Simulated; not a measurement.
An input (Kohn–Sham DFT with the PBEsol functional, run with PAW and 420 eV plane waves, no spin-orbit coupling):

Input:
```yaml
crystal:
  lattice:
    - [3.0810487667, 0, 0]
    - [1.5405243833, 2.6682665023, 0]
    - [0, 0, 3.1514697323]
  atoms:
    - { symbol: Ti, position: [0, 0, 0] }
    - { symbol: B, position: [0.3333333333, 0.3333333333, 0.5] }
    - { symbol: B, position: [0.6666666667, 0.6666666667, 0.5] }
basis: { ecutwfc: 420, ecutrho_ratio: 4, xc_grid: 2, fft_grid_basis: typed }
kpoints: { mp_grid: { grid: [13, 13, 10] } }
hamiltonian:
  xc: pbesol
  dispersion: none
  pseudopotentials: { kind: paw }
scf: { occupations: { method: fermi_dirac, width: 0.05 } }
relax: { f_tol: 0.005, max_steps: 50, cell: { stress_tol: 0.01, fix: [a, b, gamma] } }
output: { forces: true, stress: true }
checkpoint: { write: state.ck, write_every: 1000 }
```

**Question.** Which set-up lines will the program print for symmetry, k-points, plane waves at Γ and bands?

**Answer.** Space group P6/mmm (ITA 191) with 24 operations, k-points 126 of 1690, 527 plane waves at Γ, 13 bands.

**Question.** And the final pressure?

**Answer.** -9.00 GPa (compression positive).

For a metal this mesh is rough: anisotropic stresses are uncertain by several tenths of a GPa, and small strain energies follow. Relaxations keep the symmetry of their start, so a distortion to a lower symmetry or another phase is not found. Run without spin polarisation: TiB2.
